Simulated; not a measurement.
Start from PbI2 in the CdI2 type structure (space group P-3m1, No. 164).

```yaml
crystal:
  lattice:
    - [4.55901, 0.00000, 0.00000]
    - [-2.27951, 3.94822, 0.00000]
    - [0.00000, 0.00000, 6.97266]
  atoms:
    - { symbol: Pb, position: [0.00000, 0.00000, 0.00000] }
    - { symbol: I, position: [0.33333, 0.66667, 0.27094] }
    - { symbol: I, position: [0.66667, 0.33333, 0.72906] }
```

Cartesian axes are those of the cell as printed.

Calculations: PBE-D3(BJ), no spin-orbit coupling.

One thing is altered: every lattice vector is shortened by 0.68 %, atoms relaxed at fixed cell.

Predict the stress tensor and what it implies for the stiffness.

Stress of the strained cell less that of the base (GPa, compression positive):
```
   0.32    0.00    0.00
   0.00    0.32    0.00
   0.00    0.00    0.28
```

Then B = −ΔP/(ΔV/V₀) with ΔV/V₀ = -0.0203 gives secant stiffness values (nonlinear terms included at this strain): B (at held cell shape, above the free-shape value) ≈ 15 GPa.

Whether these cells are dynamically stable was not tested.
